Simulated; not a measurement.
The reference is TiN in the rock salt structure (space group Fm-3m, No. 225; a = 4.204 Å; relaxed with 0.1 eV smearing). Axes: x, y, z lie along the cube axes.

Method: PBEsol, PAW, cutoff 420 eV, no spin-orbit coupling, earlier PAW set.

One thing is altered: uniaxial strain ε_yy = +3.85 %, all other strain components held at zero, atoms relaxed at fixed cell.

Task: Predict the stress tensor and what it implies for the stiffness.

Result: Stress of the strained cell less that of the base (GPa, compression positive):
```
   -4.5     0.0     0.0
    0.0   -19.7     0.0
    0.0     0.0    -4.5
```

Then −Δσ_ii/ε with ε = 0.0385 gives secant stiffness values (nonlinear terms included at this strain): C22 ≈ 511 GPa, C12 ≈ 118 GPa and C23 ≈ 118 GPa.

As a check, the harmonic strain energy −½ V₀ Δσ:ε is 22 meV/atom; the computed energy rise is 24 meV/atom.

Whether these cells are dynamically stable was not tested. The final runs are not spin-polarised.
